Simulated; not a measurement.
**Input and output of a self-consistent single point for Zr (Im-3m, 1 atom in the cell) (unnamed code)**

Method: LDA (PW92), PAW files made with PBE (plane waves; the unnamed code).

This input was run:

Unnamed-code input:
```yaml
crystal:
  lattice:
    - [-1.79979900, 1.79979900, 1.79979900]
    - [1.79979900, -1.79979900, 1.79979900]
    - [1.79979900, 1.79979900, -1.79979900]
  atoms:
    - { symbol: Zr, position: [0.00000000, 0.00000000, 0.00000000] }
basis:
  ecutwfc: 420.0
kpoints:
  mp_grid: { grid: [13, 13, 13] }
hamiltonian:
  xc: lda
  pseudopotentials: { paw: { folder: ./paw }, kind: paw }
scf:
  occupations: { method: fermi_dirac, width: 0.1 }
output:
  forces: true
  eigenvalues: true
  stress: true
```

Output, abridged:

```
WARN dft: RAYON_NUM_THREADS=1 ignored (pool sized by the plan → 1); use --threads N
Pseudopotentials: kind: paw
Pseudopotential: Zr, paw, valence charge 12
Crystal: 1 atoms, lattice volume = 23.320 Å³
Basis set: ecut = 420 eV, 459 PW (Γ)
Bands: 10, of which v1, the nominal top of the filled ones, is band 6 counted from 1 (5 counted from 0)
Symmetry: 48 space group operations
Space group: Im-3m (ITA 229), of the structure as read, at distance tolerance 2.9e-5 Å
k-points: 84 of 2197
PAW frozen core: Zr, regenerated for the run's functional, and the local potential with it
Initial density: superposition of atomic densities (chi_scale 0.1, normalization cell)
Initial wavefunctions: pseudopotential atomic-orbital guess
Eigensolver: davidson
Functional: x = slater, c = lda
SCF iter   1: F=—  HF=-4077.473136 eV  |F-HF|=—  |Δ(HF+E_count)|=         —  Δρ=2.17e-2  dr2=1.57e-1  ethr=3.10e-3  ⟨swp⟩=5.1  Hψ=4804  notcnv=0
all-band conjugate gradients solve this SCF's bands
preconditioner: auto → none
SCF iter   2: F=—  HF=-4077.408961 eV  |F-HF|=—  |Δ(HF+E_count)|=   6.42e-2  Δρ=6.04e-3  dr2=5.39e-3  ethr=1.31e-3  ⟨swp⟩=3.0  Hψ=2211  notcnv=0
SCF iter   3: F=—  HF=-4077.408195 eV  |F-HF|=—  |Δ(HF+E_count)|=   7.67e-4  Δρ=2.15e-3  dr2=4.71e-4  ethr=4.49e-5  ⟨swp⟩=2.1  Hψ=1203  notcnv=0
SCF iter   4: F=—  HF=-4077.408278 eV  |F-HF|=—  |Δ(HF+E_count)|=   8.33e-5  Δρ=1.31e-4  dr2=1.77e-6  ethr=3.93e-6  ⟨swp⟩=2.3  Hψ=1204  notcnv=0
SCF iter   5: F=—  HF=-4077.408280 eV  |F-HF|=—  |Δ(HF+E_count)|=   1.78e-6  Δρ=1.13e-5  dr2=6.76e-9  ethr=8.33e-10  ⟨swp⟩=6.0  Hψ=4166  notcnv=0
SCF iter   6: F=-4077.408280 eV  HF=-4077.408280 eV  |F-HF|=4.50e-11  |Δ(HF+E_count)|=   5.01e-9  Δρ=1.52e-6  dr2=1.09e-10  ethr=5.63e-11  ⟨swp⟩=2.0  Hψ=2613  notcnv=0
SCF 1 converged in 6 iterations: F = -4077.408280 eV  dr2 = 1.09e-10
SCF converged after 6 iterations
Free energy (F): -4077.408280 eV
Harris-Foulkes:  -4077.408280 eV  (|F-HF|=4.50e-11)
Internal energy: -4077.345314 eV  (E = F + TS)
E sigma→0 (E₀):  -4077.376797 eV
Entropy (-TS):   -0.062966 eV (-62.966 meV/atom)
Fermi energy:    13.390050 eV
--- Per-component energies (eV) ---
  E_band       = -99.370855
  E_kinetic    = 315.850722
  E_local      = -610.244582  (includes V_loc(G=0)·N_el)
  E_nonlocal   = 79.539275
  E_hartree    = 197.310909
  E_xc         = -153.076841
  E_vxc        = -181.854653  (∫ρ·V_xc dr)
  E_paw        = -2858.904696  (= ΣΔE_a)
  E_vpaw       = -97.283469  (= ΣTr[D̂ρ^β])
  E_aug_tail   = -0.000024  (compensation charges beyond the density's cutoff)
  E_ewald      = -1048.190478
  E_core_change = 0.370400  (= ΣΔE_core)
  E_smearing   = -0.062966  (= −TS)
  E_closure    = 0.000000  (closes the sum)
  Σ components = -4077.408280   (vs F -4077.408280, Δ=0.00e0)
--- Forces (eV/Å), atoms counted from 1 ---
  atom   1  Zr     0.00000000    -0.00000000    -0.00000000
  max |Σ_I F_I| component: 2.47e-32 eV/Å
--- Stress (GPa, compression-positive) ---
       -8.105788      -0.000000       0.000000
        0.000000      -8.105788      -0.000000
       -0.000000       0.000000      -8.105788
  P = ⅓ Tr σ = -8.1058 GPa (-81.058 kbar)
  The stress holds the Pulay correction. Without it, at fixed plane waves, as pw.x and ABINIT print it: P = -8.1128 GPa
--- Band table (eV; the first three rows and the last of 84) ---
  k-point 0: bands = ["-34.9508", "-12.5164", "-12.5164", "-12.5164", "8.0354", "14.4780", "14.4780", "14.4780", "16.9612", "16.9612"]
  k-point 1: bands = ["-34.9422", "-12.5762", "-12.5347", "-12.5169", "8.2370", "14.3460", "14.4339", "14.6732", "16.7626", "16.9605"]
  k-point 2: bands = ["-34.9182", "-12.7389", "-12.5850", "-12.5180", "8.7995", "14.0076", "14.2301", "15.2464", "16.4725", "16.9788"]
  k-point 83: bands = ["-34.6926", "-13.1873", "-13.1764", "-13.1764", "10.9319", "10.9539", "18.4785", "18.4785", "18.9144", "20.5015"]
```

The run converged in 6 iterations.

The starting cell comes from a database of computed structures (which also holds hypothetical and non-ambient phases and stackings), without a prior relaxation at this level. Its lattice was rescaled by up to half a per cent. With a pressure of about -8 GPa the cell is away from its equilibrium volume at this level. The unnamed code's pressure includes its estimate of the finite-basis (Pulay) stress.
